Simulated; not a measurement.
## Na2S: energy against volume

Na2S (antifluorite, Fm-3m, 23.611 Å³/atom and stress up to 0.01 GPa in the relaxed cell, cube axes along x, y and z) under an equal strain ε along all three axes. PBE in a plane-wave DFT program (PAW, default set), 420 eV, 9×9×9 Γ-centred mesh, Fermi-Dirac smearing 0.05 eV; ions are relaxed, or left where forces stay under 0.02 eV/Å, within the symmetry of each cell.

Here V stands for volume and E for E less E0.

```csv
volume (Å³/atom),E less E0 (meV/atom),pressure (GPa)
21.5488,?,?
22.2222,7.99,1.94
22.5640,4.42,1.41
22.9094,1.94,0.91
23.2583,0.48,0.44
23.6107,0.00,0.00
23.9666,0.45,-0.41
24.3261,1.80,-0.79
24.6892,3.98,-1.14
25.0558,6.97,-1.47
```

Fit E of the 9 rows that show it with the third-order Birch-Murnaghan form, a cubic in V^(-2/3). With u = V^(-2/3) - 0.1216, the rows have u = 0.0049150, 0.0036341, 0.0023722, 0.0011292, -0.0000950, -0.0013009, -0.0024891, -0.0036598, -0.0048130. Least squares gives E = 0.004 + 63.8·u + 315757·u² + 368006·u³. Residuals (row less fit): 0.001, -0.004, 0.003, 0.001, -0.001, -0.005, 0.004, -0.002, 0.000; standard error 0.004 (degrees of freedom: 5). Its minimum lies at u = -0.0001010, so V0 = (0.1214990)^(-3/2) = 23.61. There d²E/du² = 631300 and d³E/du³ = 2208000, so B0 = (4/9) × 23.61^(-7/3) × 631300 × 0.160218 = 28.1 GPa (the last factor turns the table's units into GPa), and B0' = 4 + (2/3) × 0.1214990 × (2208000)/631300 = 4.3. B0' rests on the cubic coefficient alone and has a standard error under 0.1 from these residuals.

**Question.** Estimate the missing E (V = 21.5488); what did the run itself give?

**Answer.** u = 0.0075372, so E = 0.004 + 63.8 × 0.0075372 + 315757 × 0.0075372² + 368006 × 0.0075372³ = 18.580 meV/atom. The calculation gives 18.58 meV/atom, which the fit meets to the printed digits. The row lies outside the fitted rows, so this is an extrapolation. The scatter of the fitted rows lies at the last printed digit.

Other structures, which can take over under pressure, weren't tried. The same form fitted to the pressure column gives B0' = 4.3; series where the two differ by over 0.4 aren't shown. Rows are the converged runs of the series near zero and its far end, less any whose ions stayed unrelaxed beside relaxed ones; series whose fitted rows scatter by over a few per cent of the range, as at a crossing or softening among them, aren't shown in this form.
